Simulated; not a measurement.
Structures of equal composition on the (000-1) surface of 4H silicon carbide (C plane on top): (√3x√3)R30° Pb adatom at H3; (√3x√3)R30° Pb adatom at T4. The slabs share one bottom face, and each structure is named by its start. These are constructed structures in small cells; real faces may alloy, dewet or reconstruct in larger ones, and not all known structures of the face are among them. Slabs of about 11 Å with all that they carry, Fermi-Dirac smearing of 0.025 eV. Bottom of the slabs: H caps. Relaxed from the named starts with such symmetry as they have, on meshes of like density; energies extrapolated to zero smearing; no spin-orbit coupling, no U. Spin-polarised runs, if any, are marked in brackets, and their order is one that fits the cell; the others ran without spin. Where a second, spin-polarised start was run, the lower counts.

Host crystal: 4H silicon carbide, with a band gap (PBE, scalar-relativistic without spin-orbit coupling).

The numbers are results of PBE (plane waves to 420 eV, PAW), not measurements.

**Question.** Put the candidates in order of energy per 1x1 cell, lowest first, for PBE.

**Answer.** (√3x√3)R30° Pb adatom at H3 (0.000 eV [spin, 0.8 μB a cell], no gap over 0.04 eV on the mesh), (√3x√3)R30° Pb adatom at T4 (0.034 eV [spin start, no net moment], no gap over 0.04 eV on the mesh)
